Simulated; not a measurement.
Structure of liquid or glassy (it is in mid-quench) alumina (Al32O48) (periodic cell): The frame is taken from the quench, at a set temperature of 2175 K (mean kinetic temperature of the ramp that ends there 2187 K), run with the CHGNet potential and a short-range wall. O atoms were pushed apart under 1.9 Å during the dynamics, to hinder bonds among them. The volume is set by the preparation, not predicted. It is a model cell: composition and starting density were chosen by hand, and all elements were melted together. The stretch lasted under a few ps.

```yaml
crystal:
  lattice:
    - [9.90220, 0.00000, 0.00000]
    - [0.00000, 9.90220, 0.00000]
    - [0.00000, 0.00000, 9.90220]
  atoms:
    - { symbol: Al, position: [0.96746, 0.27673, 0.70237] }
    - { symbol: Al, position: [0.36629, 0.80427, 0.55291] }
    - { symbol: Al, position: [0.27877, 0.15338, 0.00560] }
    - { symbol: Al, position: [0.62234, 0.13233, 0.84362] }
    - { symbol: Al, position: [0.27329, 0.48989, 0.06160] }
    - { symbol: Al, position: [0.76231, 0.77139, 0.44712] }
    - { symbol: Al, position: [0.81099, 0.87923, 0.91701] }
    - { symbol: Al, position: [0.86757, 0.23831, 0.45040] }
    - { symbol: Al, position: [0.66713, 0.11670, 0.26878] }
    - { symbol: Al, position: [0.52966, 0.60408, 0.25295] }
    - { symbol: Al, position: [0.96651, 0.97485, 0.21631] }
    - { symbol: Al, position: [0.01699, 0.06109, 0.90012] }
    - { symbol: Al, position: [0.24396, 0.42646, 0.37181] }
    - { symbol: Al, position: [0.98094, 0.55226, 0.85947] }
    - { symbol: Al, position: [0.05916, 0.73347, 0.43687] }
    - { symbol: Al, position: [0.71845, 0.63854, 0.76949] }
    - { symbol: Al, position: [0.46861, 0.68742, 0.97150] }
    - { symbol: Al, position: [0.44233, 0.49741, 0.66622] }
    - { symbol: Al, position: [0.64289, 0.94118, 0.61077] }
    - { symbol: Al, position: [0.33850, 0.00276, 0.75722] }
    - { symbol: Al, position: [0.70362, 0.39068, 0.69314] }
    - { symbol: Al, position: [0.52938, 0.87196, 0.32311] }
    - { symbol: Al, position: [0.23219, 0.94908, 0.26721] }
    - { symbol: Al, position: [0.02071, 0.78728, 0.68403] }
    - { symbol: Al, position: [0.13766, 0.04715, 0.48399] }
    - { symbol: Al, position: [0.67401, 0.40117, 0.06737] }
    - { symbol: Al, position: [0.83704, 0.53063, 0.23522] }
    - { symbol: Al, position: [0.45761, 0.96837, 0.04447] }
    - { symbol: Al, position: [0.04649, 0.32936, 0.05192] }
    - { symbol: Al, position: [0.44638, 0.28045, 0.24560] }
    - { symbol: Al, position: [0.16259, 0.53912, 0.61878] }
    - { symbol: Al, position: [0.39332, 0.21781, 0.50119] }
    - { symbol: O, position: [0.96414, 0.92474, 0.79041] }
    - { symbol: O, position: [0.29045, 0.41098, 0.52742] }
    - { symbol: O, position: [0.11664, 0.64629, 0.75094] }
    - { symbol: O, position: [0.19850, 0.08945, 0.85227] }
    - { symbol: O, position: [0.10979, 0.48595, 0.96299] }
    - { symbol: O, position: [0.33710, 0.57660, 0.92862] }
    - { symbol: O, position: [0.85575, 0.70492, 0.27697] }
    - { symbol: O, position: [0.78722, 0.36650, 0.33935] }
    - { symbol: O, position: [0.44494, 0.74154, 0.14579] }
    - { symbol: O, position: [0.43817, 0.10167, 0.89207] }
    - { symbol: O, position: [0.86111, 0.11064, 0.29203] }
    - { symbol: O, position: [0.13373, 0.84289, 0.53008] }
    - { symbol: O, position: [0.57185, 0.98751, 0.21241] }
    - { symbol: O, position: [0.36156, 0.31348, 0.08237] }
    - { symbol: O, position: [0.89283, 0.71632, 0.88497] }
    - { symbol: O, position: [0.67880, 0.99379, 0.91698] }
    - { symbol: O, position: [0.62680, 0.65859, 0.91041] }
    - { symbol: O, position: [0.81886, 0.28748, 0.60864] }
    - { symbol: O, position: [0.13170, 0.42425, 0.21124] }
    - { symbol: O, position: [0.91068, 0.73461, 0.52076] }
    - { symbol: O, position: [0.57736, 0.71793, 0.38421] }
    - { symbol: O, position: [0.32869, 0.02250, 0.13259] }
    - { symbol: O, position: [0.61264, 0.53992, 0.67868] }
    - { symbol: O, position: [0.83151, 0.50373, 0.74621] }
    - { symbol: O, position: [0.59805, 0.28211, 0.16686] }
    - { symbol: O, position: [0.12627, 0.57219, 0.42095] }
    - { symbol: O, position: [0.65012, 0.10439, 0.65999] }
    - { symbol: O, position: [0.06905, 0.42794, 0.71132] }
    - { symbol: O, position: [0.63068, 0.33145, 0.88397] }
    - { symbol: O, position: [0.33100, 0.63883, 0.59546] }
    - { symbol: O, position: [0.91762, 0.94464, 0.05726] }
    - { symbol: O, position: [0.71537, 0.94594, 0.40738] }
    - { symbol: O, position: [0.41102, 0.48880, 0.27534] }
    - { symbol: O, position: [0.10482, 0.82174, 0.26004] }
    - { symbol: O, position: [0.46691, 0.93343, 0.62473] }
    - { symbol: O, position: [0.94244, 0.22158, 0.86302] }
    - { symbol: O, position: [0.66060, 0.55824, 0.15238] }
    - { symbol: O, position: [0.29764, 0.24932, 0.32982] }
    - { symbol: O, position: [0.87493, 0.41819, 0.10849] }
    - { symbol: O, position: [0.02647, 0.17464, 0.55672] }
    - { symbol: O, position: [0.71284, 0.78712, 0.63381] }
    - { symbol: O, position: [0.50380, 0.15616, 0.38494] }
    - { symbol: O, position: [0.29171, 0.09120, 0.58303] }
    - { symbol: O, position: [0.52056, 0.30373, 0.60654] }
    - { symbol: O, position: [0.40011, 0.85265, 0.87296] }
    - { symbol: O, position: [0.10572, 0.16904, 0.04875] }
    - { symbol: O, position: [0.10333, 0.05239, 0.32282] }
    - { symbol: O, position: [0.37065, 0.88188, 0.38237] }
```

Calculation: PBE, scalar-relativistic without spin-orbit coupling (plane waves to 420 eV, PAW). Sampling: the zone centre alone; Fermi-Dirac width 0.1 eV; no spin polarisation.

### Question
What static pressure (without the ions' kinetic part) does the frame have on this sampling and cutoff?

### Answer
-0.13 GPa

### Question
What forces act on the atoms?

### Answer

```tsv
atom	Fx	Fy	Fz
Al1	2.31	1.18	-1.04
Al2	-0.29	0.41	-1.41
Al3	0.72	1.91	-0.10
Al4	-1.75	3.82	-2.78
Al5	-2.39	-3.13	1.60
Al6	-1.18	-0.60	-2.53
Al7	2.72	-1.29	0.78
Al8	0.29	0.57	-3.01
Al9	1.03	2.39	2.42
Al10	-0.13	2.43	-0.21
Al11	0.40	-0.09	2.12
Al12	1.59	0.95	0.92
Al13	-2.40	0.79	-6.62
Al14	1.21	0.34	-2.07
Al15	-1.23	-3.77	-9.04
Al16	1.82	2.78	-0.12
Al17	-1.72	1.99	-1.53
Al18	-0.44	-2.11	-2.75
Al19	-0.07	2.23	-0.90
Al20	1.40	0.97	1.47
Al21	-2.13	-2.81	0.54
Al22	1.56	-0.29	0.19
Al23	2.14	-2.31	-1.32
Al24	-1.29	0.11	1.61
Al25	0.24	2.32	5.77
Al26	1.87	-0.80	-2.45
Al27	-0.50	-0.32	1.83
Al28	3.62	-2.78	-3.30
Al29	-1.81	4.20	2.22
Al30	-1.78	0.90	-0.22
Al31	1.31	-1.42	-2.33
Al32	-0.12	1.69	1.34
O33	-0.20	1.30	-0.52
O34	1.35	-0.95	5.87
O35	-1.80	4.07	-0.65
O36	-0.03	-2.19	-1.51
O37	-1.05	-2.02	1.15
O38	2.55	0.30	-0.27
O39	-0.78	-0.63	1.61
O40	1.46	0.67	1.77
O41	1.12	0.38	-0.19
O42	1.01	0.37	1.27
O43	-1.42	0.29	0.04
O44	3.39	5.17	4.81
O45	-0.45	0.01	-6.38
O46	-1.80	-0.43	-2.11
O47	-1.63	-1.03	-0.77
O48	0.81	-2.49	1.81
O49	-0.41	1.11	0.98
O50	-0.88	0.70	0.45
O51	1.45	0.13	-1.30
O52	2.88	0.00	3.54
O53	1.25	-1.46	1.14
O54	-3.22	0.86	0.83
O55	-3.60	-0.03	-1.99
O56	1.73	0.39	2.05
O57	2.29	-3.00	0.33
O58	0.12	0.16	2.59
O59	0.90	-0.32	2.98
O60	-1.24	-3.23	-0.23
O61	1.61	-1.11	-0.04
O62	1.68	0.02	1.44
O63	-0.17	0.78	-2.87
O64	-2.11	-1.47	2.47
O65	-1.95	-2.14	0.52
O66	-0.72	0.37	0.20
O67	-1.70	-2.38	0.54
O68	-0.43	-0.81	0.89
O69	0.79	-1.24	-0.02
O70	-1.57	0.57	2.72
O71	-0.23	-1.39	-3.63
O72	-0.58	-0.84	-1.31
O73	-0.39	-1.29	1.42
O74	4.04	-0.29	-2.71
O75	-1.83	-0.66	0.01
O76	-1.21	3.39	1.66
O77	0.28	0.17	2.17
O78	-0.85	-1.24	1.37
O79	-0.10	1.00	-1.80
O80	-3.35	0.17	0.61
```
(forces in eV/Å)
